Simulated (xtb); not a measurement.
xtb 6.7.1, GFN2-xTB: Zn(F)(nacnac)(tmeda) (CC1=CC(C)=[N](C)->[Zn]2([F])([N]1C)<-[N](C)(C)CC[N]->2(C)C), 48 atoms. The geometry is a generated start, not checked to be a minimum at this level.

method: GFN2-xTB
--acc: 1 (default)
--etemp (K): 300 (default)
detailed input (--input): none: ANC optimiser, Lindh (1995) Hessian, microcycle=20, maxdispl=1.0, hlow=0.01 (default)
basis functions: 105
valence electrons: 110

Charge 0 and multiplicity 1 are set for this test and not shown to be the ground state.

The structure is relaxed from this start with --opt LEVEL for the levels crude, sloppy, loose, lax, normal, tight, vtight, extreme, once each. Up to the end of the extreme run atoms move by at most 0.32 Å along an axis.

Q: What is the loosest level that ends within 5 meV of the extreme run, and how many cycles does it take?

A: normal: 15 cycles against 44, ending 0.80 meV above.

```csv
level,cycles,energy above the extreme run (meV),gradient norm (eV/Å)
crude,1,9.0,0.084
sloppy,1,9.0,0.084
loose,1,9.0,0.084
lax,1,9.0,0.084
normal,15,0.80,0.037
tight,22,0.32,0.0062
vtight,44,under 0.01,0.0015
extreme,44,—,0.0015
```
